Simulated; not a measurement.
Consider a (110) superlattice of 11 layers of BP and 5 of AlN (both in the zinc blende type), in-plane lattice that of AlN; the cell holds B11P11Al5N5 (AlN held in this type, which need not be the stable form). Offsets are the edge of AlN less that of BP.

Values marked by level come from PBE (plane waves to 420 eV, PAW); HSE06 (plane waves to 420 eV, PAW). Geometries and values that name no level are of the first. Scalar-relativistic, without spin–orbit coupling; PBE gaps are too small against experiment. Its k-point mesh 8×6×1, Fermi–Dirac width 0.01 eV. HSE06 ran on meshes of its own (6×5×6); its edges and gaps are taken over the mesh and over extra points off it, mostly where PBE has its edges.

Predict its period, gap and band alignment.

The period is 25.73 Å, the in-plane lattice vector comes out as 3.113 Å and the strain of bulk BP held on this lattice, in plane and along the normal comes out as -3.19 %, then +0.96 %. The PBE gap of the superlattice over the mesh and listed points off it comes out as 0.57 eV and the valence offset, AlN less BP (PBE) is -2.88 eV. The conduction offset, AlN less BP (PBE) is -0.19 eV, the alignment (PBE) is type II (staggered) and the valence offset, AlN less BP (HSE06 edges on the PBE line-up) comes out as -3.40 eV. The conduction offset, AlN less BP (HSE06 edges on the PBE line-up) is -0.20 eV and the alignment (HSE06 edges on the PBE line-up) is type II (staggered).
